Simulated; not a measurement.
CrPbO3 (Pm-3m, No. 221; start mp-22364), treated with PBEsol (plane waves, PAW).

Settings: plane-wave cutoff 520 eV, 14×14×14 k mesh, Fermi–Dirac smearing 0.05 eV, spin-polarised start, scalar-relativistic PAW data made under PBE.

Cell (relaxed with PBEsol):

CrPbO3 is taken in the cubic space group Pm-3m (No. 221), the cubic perovskite structure, Pearson symbol cP5. Conventional cell: a = b = c = 3.827 Å, α = β = γ = 90.00°. Cr on 1a is coordinated by 6 O at 1.913 Å (octahedral). Pb on 1b has 12 O at 2.706 Å (cuboctahedral). O on 3d sees 2 Cr at 1.913 Å and 4 Pb at 2.706 Å (octahedral). (Neighbours: up to the widest gap in distance over summed covalent radii, below 1.35, at either atom; cation-cation and far metal-metal contacts left out.)

Task: Predict the magnetic moment (largest site, within a sphere).

Result: 
- magnetic moment (largest site, within a sphere): 1.65 μB

Note: the magnetic order was assumed (ferromagnetic, with one Cr per cell), not searched for or taken from measurement; functionals without U or exact exchange can leave correlated insulators metallic, so the missing gap need not be real.

Moments are spin moments.

Spin–orbit coupling is not included; it can shift volumes and moduli of such heavy elements.

Computing time: around 40 core-seconds (rough).

A start named mp-… is a Materials Project structure, which can be a computed phase never made.
